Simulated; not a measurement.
**Band offsets of SrHfO3 against BaZrO3**

Offsets in eV, SrHfO3 less BaZrO3, by the potential line-up in superlattices of n layers of BaZrO3 and m of SrHfO3; unequal periods and cells without a usable line-up are left out; lattices are PBE's; HSE06 edges stand on the PBE line-up; where a layer carries a field, the mean of both interfaces. Materials are held in the type named, stable or not. Perovskites are cubic and untilted by symmetry.

Values marked by level come from PBE (plane waves to 420 eV, PAW); HSE06 (plane waves to 420 eV, PAW). Geometries and values that name no level are of the first. Scalar-relativistic, without spin–orbit coupling; PBE gaps are too small against experiment. HSE06 ran on meshes of its own (5×5×5); its edges and gaps are taken over the mesh and over extra points off it, mostly where PBE has its edges.

```
type and plane              in-plane lattice  n/m   interfaces  ΔEv PBE  ΔEc PBE  ΔEv HSE06  ΔEc HSE06
--------------------------  ----------------  ---  -----------  -------  -------  ---------  ---------
(1) cubic perovskite (001)            BaZrO3  4/4  left-cation    +0.13        –      +0.12      +0.62
(2) cubic perovskite (001)            BaZrO3  4/4        plain    +0.14        –      +0.12      +0.63
(3) cubic perovskite (001)            SrHfO3  4/4  left-cation    +0.10        –      +0.10      +0.76
(4) cubic perovskite (001)            SrHfO3  4/4        plain    +0.11        –      +0.10      +0.76
```
